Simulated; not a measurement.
The reference is HfO₂ (space group P4_2/nmc, No. 137; a = 3.605 Å, c = 5.265 Å). Axes: x, y, z lie along a, b, c of the conventional cell.

Perturbation: the cell is compressed by 3.20 % along y with no lateral relaxation; the atoms relax in the strained cell.

Levels (PAW, earlier PAW set): PBE (420 eV, no spin-orbit coupling); r2SCAN (500 eV, without spin-orbit coupling); HSE06 (420 eV, no spin-orbit coupling); PBE+SOC (600 eV, noncollinear with spin-orbit coupling).

One geometry, relaxed with PBE, under each level:

| level | band gap | lowest conduction level above the VBM at special points | electron mass | pressure |
|---|---|---|---|---|
| PBE | 4.60 eV | Γ 4.60 eV; Y 4.97 eV; T 5.07 eV; X 5.24 eV | 0.88 mₑ along x, 0.78 mₑ along y, 1.0 mₑ along z (at Γ) | 7.54 GPa |
| r2SCAN | 5.14 eV | Γ 5.14 eV; Y 5.47 eV; T 5.58 eV; X 5.75 eV | – | 1.63 GPa |
| HSE06 | 6.24 eV | Γ 6.24 eV; Y 6.63 eV; T 6.76 eV | – | – |
| PBE+SOC | 4.61 eV | Γ 4.61 eV; Y 4.96 eV; T 5.03 eV; X 5.23 eV | 0.90 mₑ along x, 0.80 mₑ along y, 1.1 mₑ along z (at Γ) | – |

Single points use the geometry relaxed with PBE. Their cutoffs differ, which shifts pressures a little. The hybrid gap comes from the SCF mesh plus the semilocal run's edge points and a few special points and is an upper bound. Differences between runs with and without spin-orbit coupling are approximate. Spin-orbit coupling hardly changes the PBE gap here. Masses are band curvatures over ±0.01 Å⁻¹ around the edge. Stability against distortions was not tested. This is not the structure that HfO2 has at room temperature and ambient pressure. Labels are those of the standard path for the strained cell's own space group (Pmmn), whose first axis is the compressed one: X lies along y, and Y along x.
